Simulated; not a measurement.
Step 3 of the relaxation of Sb on the Si site in alpha quartz, charge −1: positions (Å) and forces (eV/Å). These are PBE, PAW (plane waves to 420 eV) values and carry that method's errors. 2×2×2 Γ-centred k-points, no spin polarisation. The relaxation began from the geometry relaxed at the charge before, with small random moves.

```
72
Lattice="10.0423 0.0000 0.0000 -5.0211 8.6968 0.0000 0.0000 0.0000 11.0190" Properties=species:S:1:pos:R:3:forces:R:3 pbc="T T T"
Sb    -1.3258     1.6695     1.6555    0.4174    0.1322    0.2795
Si     2.5029     0.0437     3.6041   -0.1146    0.1265   -0.1033
Si     1.4982     2.2931     0.0288    0.0004    0.0507    0.2462
O     -1.1655     3.1887     3.0075   -0.0266   -0.1478   -0.0947
O      0.6807     1.7967     1.3192   -0.3287   -0.1071    0.0453
O      1.5167     1.1395     4.2908    0.1997   -0.0597    0.1539
O      0.7917     3.6535     4.8111    0.0397   -0.0345   -0.0213
O      3.4717     0.7259     2.4717    0.0038   -0.0377    0.0872
O      3.0294     2.5860     0.5469   -0.1105    0.0027   -0.1473
Si    -1.1717     2.0167     7.3202   -0.0821   -0.0308    0.0065
Si     2.4478     0.0284     9.1448   -0.0544    0.1022    0.0554
Si     1.3110     2.2555     5.4499   -0.1467    0.0854   -0.0888
O     -1.0391     3.1373     8.4886    0.1139    0.0414   -0.0762
O      0.2536     1.7296     6.5848    0.0188   -0.0242    0.0146
O      1.5344     1.1515     9.8738   -0.0093   -0.0015   -0.1289
O      0.8334     3.6394    10.4007    0.1042   -0.0729   -0.1681
O      3.4016     0.7334     8.0281   -0.0189   -0.0407    0.0065
O      2.7472     2.5358     6.1525    0.0546   -0.0608    0.0193
Si    -3.7643     6.4944     1.8030    0.1028   -0.0501    0.0813
Si    -0.1747     4.2830     3.6414   -0.2469   -0.1832   -0.1220
Si    -1.2315     6.5918    -0.0168    0.0564   -0.0623    0.0335
O     -3.4894     7.6469     2.9075    0.0437   -0.0530   -0.0424
O     -2.3658     6.1620     1.0549   -0.0629    0.0659   -0.0267
O     -1.0699     5.4635     4.3547    0.0255    0.0435    0.0448
O     -1.5906     8.0330     4.7584   -0.0086   -0.0622    0.0154
O      0.7879     4.9760     2.5093    0.1140    0.1459    0.0514
O      0.1784     6.8734     0.7437   -0.0227    0.0407   -0.0003
Si    -3.7279     6.4774     7.3202   -0.0217   -0.0222    0.0300
Si    -0.1510     4.2578     9.2610   -0.1536   -0.0475    0.2022
Si    -1.1698     6.6246     5.4812    0.0828   -0.0015   -0.0756
O     -3.5776     7.6664     8.4236    0.0720   -0.0445   -0.0374
O     -2.3021     6.2105     6.5875   -0.0626    0.0355   -0.0108
O     -1.1047     5.4004     9.9095    0.0470    0.0943   -0.0875
O     -1.6414     7.9758    10.2437    0.0199   -0.0552   -0.0173
O      0.7636     4.9741     8.1315   -0.0337    0.0437   -0.0344
O      0.2629     6.8045     6.2487   -0.0893   -0.0565    0.0561
Si     3.9936     2.1080     1.7740    0.2206    0.0073   -0.0406
Si     7.3822    -0.1859     3.9167    0.4485    0.0379   -0.2551
Si     6.3427     2.4659    -0.1665    0.7986    0.3136   -0.0853
O      4.0062     3.2534     2.9370   -0.0506    0.0046    0.0573
O      5.4971     1.9108     1.1451   -0.3360   -0.0486    0.0646
O      6.4596     1.1071     4.3605   -0.0548   -0.0199    0.1110
O      5.8997     3.6824     4.7730   -0.0376    0.0257   -0.0004
O      8.7523     0.1664     3.1798   -0.0487    0.2859   -0.1182
O      7.8207     2.9902     0.1829   -0.1502   -0.1876    0.1276
Si     3.8199     2.1245     7.2967   -0.0419    0.0409   -0.0190
Si     7.3308     0.0547     9.1546    0.0136    0.0006    0.1437
Si     6.3652     2.2893     5.4789    0.0342   -0.0846   -0.1954
O      3.8300     3.3523     8.3639    0.0230    0.0527   -0.0058
O      5.2747     1.8755     6.6202   -0.0135    0.0398    0.0576
O      6.3704     1.2264     9.7436   -0.1965   -0.0227   -0.0091
O      5.5848     3.7766    10.2690   -0.3371   -0.1508    0.0477
O      8.3425     0.6412     8.0199    0.0606    0.0038   -0.0604
O      7.8011     2.5287     6.2014    0.0066    0.0465    0.0813
Si     1.2593     6.3962     1.8724   -0.1439   -0.0322    0.1087
Si     4.9023     4.3810     3.6871   -0.0016   -0.0495   -0.0176
Si     3.7237     6.7209    -0.0070    0.0989   -0.1905    0.1354
O      1.3669     7.5327     3.0351   -0.0291   -0.0395    0.0133
O      2.6910     6.1687     1.1251    0.0579    0.0427   -0.0795
O      3.8937     5.4084     4.4606    0.0713   -0.0423    0.0515
O      2.8781     7.7740     5.2735   -0.4296   -0.0095    0.1835
O      5.7829     5.1486     2.5626   -0.0628    0.1113    0.0424
O      5.1758     6.9708     0.6956   -0.0682   -0.0188   -0.0611
Si     1.2954     6.3220     7.4247    0.0336    0.0647   -0.0390
Si     4.7386     4.4785     9.1033    0.1693   -0.0654    0.0374
Si     3.7066     6.4637     5.6938    0.0735    0.1233   -0.1822
O      1.4252     7.5453     8.5035   -0.0135    0.0407   -0.0756
O      2.7629     5.8531     6.8710    0.0721   -0.1299    0.0612
O      3.8283     5.6395     9.7908   -0.0835    0.0857   -0.0059
O      3.2082     8.1348    10.3876   -0.0489   -0.0040   -0.1308
O      5.8045     5.1147     8.0419    0.0067   -0.0020   -0.0233
O      5.1762     6.9015     6.2408    0.0384    0.0186   -0.0627
```

The cell's energy here lies 0.20 eV above the relaxed end, reached after 13 steps.
